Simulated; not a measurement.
Where the default PAW files enter, the runs use the earlier of the program's two default sets.

Input:

```yaml
crystal:
  lattice:
    - [3.40772, 0.00000, 0.00000]
    - [0.00000, 3.40772, 0.00000]
    - [1.70386, 1.70386, 2.40963]
  atoms:
    - { symbol: B, position: [0.75000, 0.25000, 0.50000] }
    - { symbol: As, position: [0.00000, 0.00000, 0.00000] }
```

Space group of this cell: F-43m, zinc blende. The cell is taken as given; by r2SCAN its mean pressure is -3.1 GPa.

Level of theory: r2SCAN (plane waves, PAW).

The current runs along the normal of the first two printed vectors; no spin-orbit coupling. Scaled by the factor s: both lengths across the current (ions clamped). Meshes 12×12×12 and 10×10 across the current in all rows.

```csv
s,mean pressure (GPa),slowest mid-gap decay constant κ (1/Å)
0.98,2.6,?
1.00,-3.1,0.175
1.02,-7.8,0.156
```

Question: Take the slope of the slowest mid-gap decay constant κ against ln s from the two given rows, extrapolate to s = 0.98, and say what the run there gives.

Answer: Slope = (0.156 − 0.175) / ln 1.02 = -0.959 1/Å. The line gives 0.175 + (-0.959) × ln 0.98 = 0.194 1/Å. The run gives 0.160 1/Å, 0.034 1/Å under the line, 177 % of the predicted step.
